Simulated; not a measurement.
Levels about the gap of amorphous Ti20O41Ca (62 atoms in a cell of 765 Å³, 3.59 g/cm³; zone centre alone, so wide bands show as single levels with stretches between that a denser mesh fills), at the geometry that PBE relaxed, where it gives 0.5 GPa on a denser mesh. The participation number counts the atoms over which a state spreads; weights are charges in smoothed Voronoi cells. The levels come from a single point, so bond lengths are those of that geometry. Method of the levels: PBE, scalar-relativistic without spin-orbit coupling. Sampling: the zone centre alone; Fermi-Dirac width 0.02 eV; no spin polarisation. At PBE the highest filled level and the lowest empty one each spread over about 10 atoms, fewer than the levels next to them.

Preparation: random packing, a CHGNet melt and quench, and a DFT relaxation. O atoms were pushed apart under 1.9 Å during the dynamics, to hinder bonds among them. The hot cell started wider than the set density and was brought back towards it in steps. It is the lowest in DFT energy of 2 quenches. It is a model cell: composition and starting density were chosen by hand, and all elements were melted together. No dispersion term was used. Its density started from a set value of 3.59 and ended at 3.59 g/cm³. The simulated quench (nominally 240 K/ps over its main leg) is rapid and tends to freeze in more defects than a deposited or slowly cooled glass has. One small periodic cell is one sample of the glass; other quenches scatter about these values. The volume was held where the preparation left it and the shape relaxed, at a PBE pressure of 0.5 GPa. Stress components on the final sampling reach 0.5 GPa.

```tsv
E - E(highest filled), eV	filling	participation number	largest on	weight O	weight Ti	weight Ca
-0.38	filled	27.6	O, 2 neighbours	0.92	0.07	0.00
-0.32	filled	16.4	O, 2 neighbours	0.93	0.07	0.00
-0.28	filled	21.0	O, 2 neighbours	0.94	0.06	0.00
-0.25	filled	17.1	O, 2 neighbours	0.92	0.08	0.00
-0.21	filled	18.5	O, 2 neighbours	0.92	0.08	0.00
-0.16	filled	19.0	O, 2 neighbours	0.93	0.07	0.00
0.00	filled	9.6	O, 3 neighbours	0.93	0.07	0.00
2.75	empty	9.9	Ti, 5 neighbours	0.18	0.82	0.00
2.82	empty	16.7	Ti, 6 neighbours	0.20	0.79	0.00
2.84	empty	20.5	Ti, 5 neighbours	0.19	0.81	0.00
2.89	empty	18.4	Ti, 6 neighbours	0.18	0.82	0.00
2.96	empty	19.3	Ti, 6 neighbours	0.17	0.82	0.00
2.97	empty	21.9	Ti, 5 neighbours	0.17	0.82	0.00
3.00	empty	17.0	Ti, 5 neighbours	0.20	0.80	0.00
```

Most localised among these is the filled level at +0.00 eV, on a O atom, which has 3 neighbours (Ti 1.79 Å, Ti 2.07 Å, Ca 2.37 Å).
